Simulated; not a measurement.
# Al on the Si site + 1 H in 6H silicon carbide

Calculation: PBE, PAW (plane waves to 420 eV). Set-up: 144-site cell; 2×2×1 shifted k-points; start: the Si(h) site; H at the bond centre; finite-size errors of tenths of an eV; flagged in the runs: a host whose relaxation on this sampling wasn't shown to rest.

Neighbours after relaxation, in Å: of the Al atom: H 1.71, C 1.92, C 1.92, C 1.98, C 2.32; of the H atom: C 1.11, Al 1.71, Si 2.13, C 2.14, Si 2.16, C 2.53, C 2.54.

Formation energies E_f are those of the neutral cell. Chemical conditions: C-rich (Δμ(Si) = -0.41 eV, Δμ(Al) = -0.16 eV, Δμ(H) = -0.32 eV, bounded by Al4C3 (R-3m), CH4 molecule; only phases computed here count, gases as isolated molecules at 0 K). Reference phases: Al: fcc Al, H: H2 molecule in a box, Si: silicon.

The name describes the start; the neighbours show where the atoms ended.

| charge | moment (μB) | largest move off a lattice site (Å) | E_f, C-rich (eV) |
|---|---|---|---|
| 0 | not spin-polarised | 0.30 | 1.86 |

No other site or start that was run ended lower by more than 0.1 eV.

Flagged in the runs: a host whose relaxation on this sampling wasn't shown to rest.
